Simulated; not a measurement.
Consider the energy of configuration A over configuration B. The value is E(A) − E(B).

Cell A: a cell of composition Si87P, 2.30 g/cm³, strained in plane, with a, b and their angle held at those of Si (diamond, Fd-3m); spin state with PBE: no moments, k-point mesh 3×3×1.
```yaml
crystal:
  lattice:
    - [7.73573, 0.00000, 0.00000]
    - [-3.86787, 6.69934, 0.00000]
    - [0.00000, 0.00000, 34.53518]
  atoms:
    - { symbol: Si, position: [0.00000, 0.00000, 0.99987] }
    - { symbol: Si, position: [0.00000, 0.00000, 0.06829] }
    - { symbol: Si, position: [0.16660, 0.33319, 0.09095] }
    - { symbol: Si, position: [0.16658, 0.33316, 0.15938] }
    - { symbol: Si, position: [0.33333, 0.66667, 0.18183] }
    - { symbol: Si, position: [0.33333, 0.66667, 0.25017] }
    - { symbol: Si, position: [0.00000, 0.00000, 0.27366] }
    - { symbol: Si, position: [0.00000, 0.00000, 0.34236] }
    - { symbol: Si, position: [0.16763, 0.33525, 0.36416] }
    - { symbol: Si, position: [0.16700, 0.33400, 0.43265] }
    - { symbol: Si, position: [0.33333, 0.66667, 0.45551] }
    - { symbol: P, position: [0.33333, 0.66667, 0.52365] }
    - { symbol: Si, position: [0.16520, 0.33039, 0.54473] }
    - { symbol: Si, position: [0.16689, 0.33378, 0.61352] }
    - { symbol: Si, position: [0.33333, 0.66667, 0.63590] }
    - { symbol: Si, position: [0.33333, 0.66667, 0.70430] }
    - { symbol: Si, position: [0.00000, 0.00000, 0.72696] }
    - { symbol: Si, position: [0.00000, 0.00000, 0.79536] }
    - { symbol: Si, position: [0.16674, 0.33348, 0.81783] }
    - { symbol: Si, position: [0.16672, 0.33344, 0.88627] }
    - { symbol: Si, position: [0.33333, 0.66667, 0.90894] }
    - { symbol: Si, position: [0.33333, 0.66667, 0.97740] }
    - { symbol: Si, position: [0.99987, 0.49994, 0.99996] }
    - { symbol: Si, position: [0.99983, 0.49992, 0.06842] }
    - { symbol: Si, position: [0.16660, 0.83340, 0.09095] }
    - { symbol: Si, position: [0.16658, 0.83342, 0.15938] }
    - { symbol: Si, position: [0.33292, 0.16646, 0.18213] }
    - { symbol: Si, position: [0.33269, 0.16635, 0.25060] }
    - { symbol: Si, position: [0.00046, 0.50023, 0.27285] }
    - { symbol: Si, position: [0.00038, 0.50019, 0.34120] }
    - { symbol: Si, position: [0.16763, 0.83237, 0.36416] }
    - { symbol: Si, position: [0.16700, 0.83300, 0.43265] }
    - { symbol: Si, position: [0.33460, 0.16730, 0.45384] }
    - { symbol: Si, position: [0.33638, 0.16819, 0.52217] }
    - { symbol: Si, position: [0.16520, 0.83480, 0.54473] }
    - { symbol: Si, position: [0.16689, 0.83311, 0.61352] }
    - { symbol: Si, position: [0.33306, 0.16653, 0.63591] }
    - { symbol: Si, position: [0.33282, 0.16641, 0.70431] }
    - { symbol: Si, position: [0.99997, 0.49999, 0.72674] }
    - { symbol: Si, position: [0.00002, 0.50001, 0.79519] }
    - { symbol: Si, position: [0.16674, 0.83326, 0.81783] }
    - { symbol: Si, position: [0.16672, 0.83328, 0.88627] }
    - { symbol: Si, position: [0.33339, 0.16669, 0.90885] }
    - { symbol: Si, position: [0.33338, 0.16669, 0.97730] }
    - { symbol: Si, position: [0.50006, 0.00013, 0.99996] }
    - { symbol: Si, position: [0.50008, 0.00017, 0.06842] }
    - { symbol: Si, position: [0.66667, 0.33333, 0.09117] }
    - { symbol: Si, position: [0.66667, 0.33333, 0.15968] }
    - { symbol: Si, position: [0.83354, 0.66708, 0.18213] }
    - { symbol: Si, position: [0.83365, 0.66731, 0.25060] }
    - { symbol: Si, position: [0.49977, 0.99954, 0.27285] }
    - { symbol: Si, position: [0.49981, 0.99962, 0.34120] }
    - { symbol: Si, position: [0.66667, 0.33333, 0.36321] }
    - { symbol: Si, position: [0.66667, 0.33333, 0.43127] }
    - { symbol: Si, position: [0.83270, 0.66540, 0.45384] }
    - { symbol: Si, position: [0.83181, 0.66362, 0.52217] }
    - { symbol: Si, position: [0.66667, 0.33333, 0.54554] }
    - { symbol: Si, position: [0.66667, 0.33333, 0.61405] }
    - { symbol: Si, position: [0.83347, 0.66694, 0.63591] }
    - { symbol: Si, position: [0.83359, 0.66718, 0.70431] }
    - { symbol: Si, position: [0.50001, 0.00003, 0.72674] }
    - { symbol: Si, position: [0.49999, 0.99998, 0.79519] }
    - { symbol: Si, position: [0.66667, 0.33333, 0.81778] }
    - { symbol: Si, position: [0.66667, 0.33333, 0.88622] }
    - { symbol: Si, position: [0.83331, 0.66661, 0.90885] }
    - { symbol: Si, position: [0.83331, 0.66662, 0.97730] }
    - { symbol: Si, position: [0.50006, 0.49994, 0.99996] }
    - { symbol: Si, position: [0.50008, 0.49992, 0.06842] }
    - { symbol: Si, position: [0.66681, 0.83340, 0.09095] }
    - { symbol: Si, position: [0.66684, 0.83342, 0.15938] }
    - { symbol: Si, position: [0.83354, 0.16646, 0.18213] }
    - { symbol: Si, position: [0.83365, 0.16635, 0.25060] }
    - { symbol: Si, position: [0.49977, 0.50023, 0.27285] }
    - { symbol: Si, position: [0.49981, 0.50019, 0.34120] }
    - { symbol: Si, position: [0.66475, 0.83237, 0.36416] }
    - { symbol: Si, position: [0.66600, 0.83300, 0.43265] }
    - { symbol: Si, position: [0.83270, 0.16730, 0.45384] }
    - { symbol: Si, position: [0.83181, 0.16819, 0.52217] }
    - { symbol: Si, position: [0.66961, 0.83480, 0.54473] }
    - { symbol: Si, position: [0.66622, 0.83311, 0.61352] }
    - { symbol: Si, position: [0.83347, 0.16653, 0.63591] }
    - { symbol: Si, position: [0.83359, 0.16641, 0.70431] }
    - { symbol: Si, position: [0.50001, 0.49999, 0.72674] }
    - { symbol: Si, position: [0.49999, 0.50001, 0.79519] }
    - { symbol: Si, position: [0.66652, 0.83326, 0.81783] }
    - { symbol: Si, position: [0.66656, 0.83328, 0.88627] }
    - { symbol: Si, position: [0.83331, 0.16669, 0.90885] }
    - { symbol: Si, position: [0.83331, 0.16669, 0.97730] }
```

Cell B: a cell of composition Si87P, 2.30 g/cm³, strained in plane, with a, b and their angle held at those of Si (diamond, Fd-3m); spin state with PBE: no moments, k-point mesh 3×3×1.
```
CELL_PARAMETERS angstrom
      7.73573     0.00000     0.00000
     -3.86787     6.69934     0.00000
      0.00000     0.00000    34.52890
ATOMIC_POSITIONS crystal
  Si 0.00000 0.00000 0.00133
  P  0.00000 0.00000 0.06900
  Si 0.16818 0.33636 0.09006
  Si 0.16556 0.33112 0.15831
  Si 0.33333 0.66667 0.17944
  Si 0.33333 0.66667 0.24829
  Si 0.00000 0.00000 0.27170
  Si 0.00000 0.00000 0.34008
  Si 0.16670 0.33340 0.36253
  Si 0.16670 0.33341 0.43094
  Si 0.33333 0.66667 0.45368
  Si 0.33333 0.66667 0.52264
  Si 0.16668 0.33336 0.54542
  Si 0.16671 0.33341 0.61442
  Si 0.33333 0.66667 0.63721
  Si 0.33333 0.66667 0.70567
  Si 0.00000 0.00000 0.72801
  Si 0.00000 0.00000 0.79639
  Si 0.16650 0.33300 0.81904
  Si 0.16660 0.33320 0.88741
  Si 0.33333 0.66667 0.90951
  Si 0.33333 0.66667 0.97765
  Si 0.00090 0.50045 0.99997
  Si 0.99805 0.49903 0.06777
  Si 0.16818 0.83182 0.09006
  Si 0.16556 0.83444 0.15831
  Si 0.33379 0.16690 0.18086
  Si 0.33307 0.16653 0.24919
  Si 0.00058 0.50029 0.27136
  Si 0.00034 0.50017 0.33985
  Si 0.16670 0.83330 0.36253
  Si 0.16670 0.83330 0.43094
  Si 0.33343 0.16671 0.45361
  Si 0.33337 0.16669 0.52261
  Si 0.16668 0.83332 0.54542
  Si 0.16671 0.83329 0.61442
  Si 0.33340 0.16670 0.63711
  Si 0.33339 0.16670 0.70552
  Si 0.99973 0.49987 0.72820
  Si 0.99955 0.49978 0.79669
  Si 0.16650 0.83350 0.81904
  Si 0.16660 0.83340 0.88741
  Si 0.33152 0.16576 0.91024
  Si 0.33293 0.16646 0.97877
  Si 0.49955 0.99910 0.99997
  Si 0.50097 0.00195 0.06777
  Si 0.66667 0.33333 0.09038
  Si 0.66667 0.33333 0.15852
  Si 0.83310 0.66621 0.18086
  Si 0.83347 0.66693 0.24919
  Si 0.49971 0.99942 0.27136
  Si 0.49983 0.99966 0.33985
  Si 0.66667 0.33333 0.36234
  Si 0.66667 0.33333 0.43082
  Si 0.83329 0.66657 0.45361
  Si 0.83331 0.66663 0.52261
  Si 0.66667 0.33333 0.54540
  Si 0.66667 0.33333 0.61437
  Si 0.83330 0.66660 0.63711
  Si 0.83330 0.66661 0.70552
  Si 0.50013 0.00027 0.72820
  Si 0.50022 0.00045 0.79669
  Si 0.66667 0.33333 0.81961
  Si 0.66667 0.33333 0.88830
  Si 0.83424 0.66848 0.91024
  Si 0.83354 0.66707 0.97877
  Si 0.49955 0.50045 0.99997
  Si 0.50097 0.49903 0.06777
  Si 0.66364 0.83182 0.09006
  Si 0.66888 0.83444 0.15831
  Si 0.83310 0.16690 0.18086
  Si 0.83347 0.16653 0.24919
  Si 0.49971 0.50029 0.27136
  Si 0.49983 0.50017 0.33985
  Si 0.66660 0.83330 0.36253
  Si 0.66659 0.83330 0.43094
  Si 0.83329 0.16671 0.45361
  Si 0.83331 0.16669 0.52261
  Si 0.66664 0.83332 0.54542
  Si 0.66659 0.83329 0.61442
  Si 0.83330 0.16670 0.63711
  Si 0.83330 0.16670 0.70552
  Si 0.50013 0.49987 0.72820
  Si 0.50022 0.49978 0.79669
  Si 0.66700 0.83350 0.81904
  Si 0.66680 0.83340 0.88741
  Si 0.83424 0.16576 0.91024
  Si 0.83354 0.16646 0.97877
```

All numbers come from an electronic-structure code, plane waves with PAW, the program's default PAW set, cutoff 420 eV, 500 eV for r2SCAN. The structures are at rest with PBE, within the held lattices; other levels are single points on them. Neutral cells; Fermi-Dirac smearing of at most 0.05 eV in the solids, energies taken to zero width. The lattices are those relaxed with PBE or held as stated, so at other levels the solids can be strained, which adds to the spread. Larger cells are relaxed from a start prepared with the learned potential CHGNet, on a coarser mesh till forces fall under 0.03 eV/Å, which some starts already meet. A dispersion term (D3(BJ), or D4 for r2SCAN) was computed beside these levels and is taken off wherever the name lacks it. Nuclei at rest; no vibrational terms. The structures are the rest points that the relaxations reached, not proven lowest. No correction for cell size. The state moves with the level: A has a net moment of 0.5 μB with r2SCAN and 0.0 μB with PBE. Cell A has symmetry P3m1 within 0.02 Å and got no random move, so less symmetric positions, which may lie lower, weren't tried. Cell B has symmetry P3m1 within 0.02 Å and got no random move, so less symmetric positions, which may lie lower, weren't tried.

**Question.** Estimate the value that r2SCAN returns for this input.

**Answer.** -0.07 eV for A less B, so A lies lower.

**Question.** How does the value move with the functional?

**Answer.** 
```tsv
Functional	value (eV)	less r2SCAN
PBE	-0.08	-0.01
```

The levels shown span only 0.01 eV, too little to tell them apart.
